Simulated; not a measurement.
**YN, response to strain**

The reference is YN in the rock salt structure (space group Fm-3m, No. 225; a = 4.8957 Å). Axes: x, y, z lie along the cube axes.

Strains are applied to the cell and any free atomic positions relax.

Computed with r2SCAN, spin-orbit coupling left out.

Candidates:
(a) uniaxial strain ε_zz = −2.00 %
(b) uniaxial strain ε_zz = −1.00 %
(c) uniaxial strain ε_zz = −2.50 %
(d) uniaxial strain ε_zz = −0.50 %

Notes on the quantities. energy relative to the base: free energy F.

Order them by energy relative to the base, highest first.

(c) uniaxial strain ε_zz = −2.50 % (+11 meV/atom), (a) uniaxial strain ε_zz = −2.00 % (+6.7 meV/atom), (b) uniaxial strain ε_zz = −1.00 % (+1.6 meV/atom), (d) uniaxial strain ε_zz = −0.50 % (+0.4 meV/atom)

Stability against distortions was not tested.
